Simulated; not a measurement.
Functionals compared on the (0001) surface of beta Si3N4 in its 1x1 cell (cut with top plane 4 N + 3 Si, bottom plane 4 N + 3 Si), outermost plane spacing 1.46 Å in the ideal cut, in the program (plane waves, PAW). The structure was relaxed with PBE; the other rows are single points on it, each with its references at the same level. Cutoff 420 eV (500 eV for r2SCAN). Ionisation potential less electron affinity is the bulk band gap; PBE's edges come from a band calculation, the others move with the bulk's levels on the slab's mesh. HSE06 used the coarser mesh 3x3x1.

Slab: 63 atoms, N36Si27, 11.7 Å thick at the start; k 4x4x1, smearing 0.025 eV, dipole-corrected; all atoms relaxed; held to the start's symmetry, so lower structures may exist; no spin, no spin-orbit, no U. These notes are the PBE run's.

A dash marks a value that is undefined for that row or was read on another mesh.

| functional | surface energy (J/m²) | ionisation potential (eV) | electron affinity (eV) | gap of the slab on its k-mesh (eV) | highest filled level below the top vacuum level (eV) | rough cost of the single point |
|---|---|---|---|---|---|---|
| PBE | 2.65 | 5.92 | 1.66 | 2.23 | 5.89 | – |
| LDA | [?] | [?] | [?] | [?] | [?] | around 100 core-seconds (rough) |
| PBEsol | 2.85 | 5.95 | 1.83 | 2.19 | 5.93 | roughly 90 core-seconds |
| RPBE | 2.45 | 5.80 | 1.46 | 2.27 | 5.78 | around 90 core-seconds (rough) |
| r2SCAN | 2.96 | 6.19 | 1.28 | 2.69 | 6.15 | very roughly 3.0 core-minutes |
| HSE06 | 2.92 | 6.77 | 1.08 | – | – | around 40 core-minutes (rough) |

Task: What belongs in the gaps?

Result: 
- LDA, surface energy (J/m²): 3.04
- LDA, ionisation potential (eV): 6.20
- LDA, electron affinity (eV): 2.12
- LDA, gap of the slab on its k-mesh (eV): 2.15
- LDA, highest filled level below the top vacuum level (eV): 6.18

The program is an electronic-structure code.
